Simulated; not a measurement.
We look at the energy of one form of Re over another. The value is E(A) − E(B), in meV per atom.

A: Re (P-6m2), 6 atoms in the cell; this is a structure built by hand that this text hasn't matched to a measured one; spin state with PBE: run without spin, k-point mesh 24×24×4 on the run's own vectors.
```xyz
6
Lattice="2.7772 0.0000 0.0000 -1.3886 2.4051 0.0000 0.0000 0.0000 13.4305" Properties=species:S:1:pos:R:3 pbc="T T T"
Re     0.0000     0.0000     8.9538
Re     0.0000     1.6034    11.1906
Re     0.0000     0.0000     0.0000
Re     0.0000     1.6034     2.2399
Re     0.0000     0.0000     4.4767
Re     1.3886     0.8017     6.7153
```

B: Re (hcp, P6₃/mmc), 2 atoms in the cell; spin state with PBE: run without spin, k-point mesh 24×24×14 on the run's own vectors.
```
Re
1.0
    2.77651     0.00000     0.00000
   -1.38826     2.40453     0.00000
    0.00000     0.00000     4.48064
Re
2
Direct
  0.33333   0.66667   0.75000
  0.66667   0.33333   0.25000
```

Plane-wave PAW calculations with the program, its default PAW set, cutoff 500 eV. The structures are at rest with PBE; other levels are single points on them. Neutral cells; Fermi-Dirac smearing of at most 0.10 eV in the solids, energies taken to zero width. The lattices are those relaxed with PBE, so at other levels the solids can be strained. A dispersion term (D3(BJ), or D4 for r2SCAN) was computed beside these levels and is taken off wherever the name lacks it. Static lattices, no vibrational contributions. The structures are the rest points that the relaxations reached, not proven lowest. Spin-orbit coupling is left out.

Task: Predict the value from r2SCAN.

Result: 1 meV/atom for A less B, too close to call.
